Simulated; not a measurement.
Consider S vacancy in Zn(GaS2)2 (I-4), charge state +2. Method: PBE, PAW (plane waves to 420 eV).

Cell of 56 host sites held at the relaxed PBE lattice; the Γ point alone; Fermi-Dirac width 0.01 eV, spin-restricted; finite-size errors left in. No zero-point or tunnelling terms. The charge state is imposed; whether it is stable for some Fermi level was not computed. Forms of the defect that were not tried may lie lower.

Barriers: single points on a 2×2×2 k-point mesh shifted by half a step at the bands' geometries (they differ from the bands' own by up to 0.19 eV, and are uncertain by about as much).

Relaxed starting cell (atoms counted from 1):

```xyz
55
Lattice="10.7408 0.0000 0.0000 0.0000 10.7408 0.0000 0.0000 0.0000 10.5067" Properties=species:S:1:pos:R:3 pbc="T T T"
Zn     3.0897    -0.3172     2.9774
Zn     2.7621     5.4412     2.5704
Zn     7.9967     0.1037     2.6493
Zn     7.9945     5.4272     2.6244
Ga    -0.2850    -0.3481    -0.3960
Ga     0.0077     5.3891    -0.0132
Ga     5.3659     0.0103    -0.0024
Ga     5.3654     5.3621    -0.0191
Ga    -0.3217     3.1427     3.0189
Ga     0.0678     8.0267     2.6413
Ga     5.3816     2.7382     2.6014
Ga     5.4263     8.0214     2.6176
S      1.3588     6.7728     1.2327
S      6.6975     1.4236     1.2420
S      6.7291     6.7671     1.2117
S      4.1001     1.4179     4.0152
S      4.1124     6.7142     3.9992
S      9.4319     1.4147     4.0564
S      9.4482     6.7261     3.9679
S      4.0123     3.9791     1.2386
S      4.0488     9.3072     1.2516
S      9.3664     3.9835     1.2514
S      9.5007     9.4900     1.3893
S      1.4002     4.1017     4.0139
S      1.3303     9.3891     4.0351
S      6.6482     4.0597     3.9977
S      6.6881     9.4021     3.9686
Zn     0.0016     2.6976     7.8636
Zn    -0.0218     7.9744     7.8033
Zn     5.3300     2.6803     7.9390
Zn     5.3767     8.0361     7.8885
Ga     2.6755     2.6668     5.3315
Ga     2.7065     8.0029     5.3038
Ga     7.9625     2.7163     5.3331
Ga     8.0589     8.0588     5.2510
Ga     2.6992     0.0056     7.8565
Ga     2.6767     5.3397     7.9184
Ga     7.9695    -0.0176     7.8188
Ga     8.0310     5.3904     7.8910
S      4.0180     4.0622     6.5488
S      4.0333     9.4307     6.5243
S      9.3658     4.0725     6.5377
S      9.3896     9.4534     6.5079
S      1.3678     3.9884     9.2846
S      1.4259     9.3169     9.2097
S      6.7632     4.0236     9.2491
S      6.7521     9.4020     9.2536
S      1.3102     1.2681     6.5132
S      1.3418     6.5996     6.5036
S      6.6184     1.2876     6.5098
S      6.7143     6.6734     6.5058
S      3.9154     1.3327     9.2961
S      3.9739     6.7044     9.2451
S      9.3087     1.3282     9.2090
S      9.3470     6.7234     9.2544
```
Cell charge +2.

End state 1 differs by these moves (Å; atoms that move under 0.08 Å are left out):

| atom | element | Δx | Δy | Δz |
|---|---|---|---|---|
| 1 | Zn | -0.51 | 0.26 | -0.37 |
| 2 | Zn | 0.23 | 0.33 | -0.30 |
| 3 | Zn | 0.00 | -0.17 | -0.02 |
| 5 | Ga | 0.25 | 0.25 | 0.31 |
| 9 | Ga | -0.14 | -0.78 | -0.79 |
| 10 | Ga | -0.13 | 0.04 | 0.01 |
| 12 | Ga | -0.03 | 0.09 | 0.02 |
| 13 | S | -0.10 | 0.01 | 0.00 |
| 16 | S | -0.17 | 0.03 | -0.15 |
| 18 | S | 0.00 | -0.10 | -0.06 |
| 22 | S | -0.05 | 0.10 | -0.01 |
| 23 | S | -0.14 | -0.16 | -0.14 |
| 24 | S | -0.14 | -2.73 | -2.82 |
| 27 | S | -0.04 | 0.01 | 0.07 |
| 30 | Zn | 0.12 | -0.02 | 0.02 |
| 32 | Ga | 0.35 | -0.27 | 0.32 |
| 34 | Ga | 0.07 | -0.02 | -0.07 |
| 36 | Ga | 0.00 | -0.09 | 0.08 |
| 40 | S | 0.08 | 0.05 | 0.00 |
| 42 | S | 0.07 | -0.02 | -0.06 |

Task: Predict the forward and backward barriers to end state 1 from PBE, PAW.

Result: forward 1.28 eV, backward 1.28 eV; at the saddle point atom 24 has neighbours Ga at 2.15; Zn at 2.36 Å. The program found a first-order saddle point.

End state 2 differs by these moves (Å; atoms that move under 0.08 Å are left out):

```
atom  element     Δx     Δy     Δz
----  -------  -----  -----  -----
1          Zn  -0.40   0.32  -0.33
2          Zn  -0.09  -0.03   0.00
3          Zn  -0.03  -0.08   0.06
5          Ga  -0.07   0.64   0.80
9          Ga   0.30  -0.37  -0.32
12         Ga  -0.09   0.05  -0.02
18          S   0.02  -0.06  -0.05
21          S  -0.07   0.07  -0.02
23          S  -0.19  -0.17  -0.09
24          S  -0.12   0.02  -0.01
25          S  -0.07   0.04  -0.04
27          S  -0.09   0.00   0.04
28         Zn   0.10   0.05   0.00
29         Zn  -0.30  -0.32  -0.27
30         Zn   0.09   0.07  -0.05
31         Zn   0.06  -0.05   0.05
32         Ga   0.04   0.11  -0.15
33         Ga  -0.04   0.07  -0.12
34         Ga   0.09  -0.03  -0.07
36         Ga   0.44   0.32  -0.36
38         Ga   0.05  -0.05   0.05
41          S   0.06  -0.09  -0.03
45          S  -0.10   2.86   2.60
48          S   0.10   0.04  -0.06
49          S   0.07   0.04  -0.01
50          S   0.10   0.01   0.04
52          S   0.06   0.04  -0.03
54          S   0.18  -0.08  -0.09
```

Task: Give the forward and backward barriers to end state 2 at the level PBE, PAW.

Result: forward 1.32 eV, backward 1.32 eV; at the saddle point atom 45 has neighbours Ga at 2.15; Zn at 2.40 Å. The program found a first-order saddle point.

End state 3 differs by these moves (Å; atoms that move under 0.08 Å are left out):

| atom | element | Δx | Δy | Δz |
|---|---|---|---|---|
| 1 | Zn | -0.35 | 0.20 | -0.33 |
| 2 | Zn | -0.02 | -0.14 | 0.05 |
| 3 | Zn | -0.35 | 0.20 | 0.33 |
| 4 | Zn | -0.02 | -0.14 | -0.05 |
| 5 | Ga | 0.56 | 0.69 | 0.00 |
| 9 | Ga | 0.24 | -0.44 | -0.38 |
| 10 | Ga | 0.24 | -0.44 | 0.38 |
| 11 | Ga | -0.08 | -0.03 | 0.02 |
| 12 | Ga | -0.08 | -0.03 | -0.02 |
| 16 | S | -0.06 | -0.09 | -0.05 |
| 18 | S | -0.03 | -0.07 | -0.02 |
| 19 | S | -0.12 | -0.10 | 0.05 |
| 23 | S | 2.47 | 2.49 | 0.00 |
| 24 | S | -0.12 | -0.10 | -0.05 |
| 25 | S | -0.03 | -0.07 | 0.02 |
| 27 | S | -0.06 | -0.09 | 0.05 |
| 28 | Zn | 0.01 | 0.06 | -0.06 |
| 29 | Zn | 0.01 | 0.06 | 0.06 |
| 32 | Ga | 0.00 | 0.00 | -0.08 |
| 35 | Ga | 0.00 | 0.00 | 0.08 |
| 41 | S | 0.08 | 0.01 | -0.01 |
| 45 | S | 0.00 | 0.08 | 0.00 |
| 50 | S | 0.08 | 0.01 | 0.01 |
| 54 | S | 0.00 | 0.08 | 0.00 |

Task: Give the forward and backward barriers to end state 3 at the level PBE, PAW.

Result: forward 0.91 eV, backward 0.91 eV; at the saddle point atom 23 has neighbours Ga at 2.21, Ga at 2.77; Zn at 2.50 Å. The check of the saddle point's order was inconclusive.

End state 4 differs by these moves (Å; atoms that move under 0.08 Å are left out):

```tsv
atom	element	Δx	Δy	Δz
1	Zn	-0.72	-0.09	-0.70
3	Zn	0.13	-0.19	0.03
4	Zn	0.12	0.00	0.00
5	Ga	0.23	0.32	0.34
8	Ga	0.04	0.10	-0.06
9	Ga	0.29	-0.53	-0.41
10	Ga	-0.10	-0.03	-0.01
11	Ga	0.45	0.26	-0.37
14	S	0.09	-0.14	0.00
16	S	-2.77	-0.07	-2.80
18	S	0.03	-0.09	-0.04
20	S	0.09	0.01	-0.04
23	S	-0.10	-0.18	-0.14
24	S	0.03	-0.18	-0.15
25	S	-0.08	-0.02	-0.04
28	Zn	-0.08	0.00	0.09
29	Zn	0.00	0.07	0.07
31	Zn	-0.01	0.05	-0.07
32	Ga	-0.34	0.30	0.32
34	Ga	0.11	-0.04	-0.07
37	Ga	-0.01	0.11	0.02
41	S	-0.02	0.07	-0.06
45	S	-0.05	0.07	0.02
53	S	0.00	0.10	0.00
```

Task: What forward and backward barriers to end state 4 does PBE, PAW give?

Result: forward 1.47 eV, backward 1.47 eV; at the saddle point atom 16 has neighbours Ga at 2.28; Zn at 2.20 Å. The program found a first-order saddle point.

End state 5 differs by these moves (Å; atoms that move under 0.08 Å are left out):

```tsv
atom	element	Δx	Δy	Δz
1	Zn	-0.35	0.25	-0.35
2	Zn	-0.03	-0.18	0.08
3	Zn	-0.03	-0.18	-0.08
4	Zn	-0.35	0.25	0.35
5	Ga	0.27	0.32	0.38
6	Ga	0.27	0.32	-0.38
9	Ga	0.63	-0.92	0.00
10	Ga	-0.14	0.05	0.00
11	Ga	-0.03	-0.11	0.00
12	Ga	-0.12	0.06	0.00
13	S	-0.13	-0.16	0.16
16	S	-0.02	-0.11	-0.02
18	S	-0.10	-0.15	-0.04
19	S	-0.05	-0.01	0.07
22	S	2.74	-2.60	0.00
23	S	-0.13	-0.16	-0.16
24	S	-0.10	-0.15	0.04
25	S	-0.05	-0.01	-0.07
26	S	-0.02	-0.11	0.02
29	Zn	0.03	0.16	0.00
32	Ga	0.09	-0.02	0.00
34	Ga	0.09	-0.02	0.00
37	Ga	0.09	0.04	-0.10
38	Ga	0.09	0.04	0.10
40	S	0.09	0.01	-0.04
44	S	0.05	0.05	-0.08
45	S	-0.04	0.06	0.04
50	S	0.09	0.01	0.04
54	S	0.05	0.05	0.08
55	S	-0.04	0.06	-0.04
```

Task: Estimate the forward and backward barriers to end state 5 that PBE, PAW returns for this input.

Result: forward 1.29 eV, backward 1.29 eV; at the saddle point atom 22 has neighbours Ga at 2.18, Ga at 2.60, Ga at 2.64 Å. The program found a first-order saddle point.
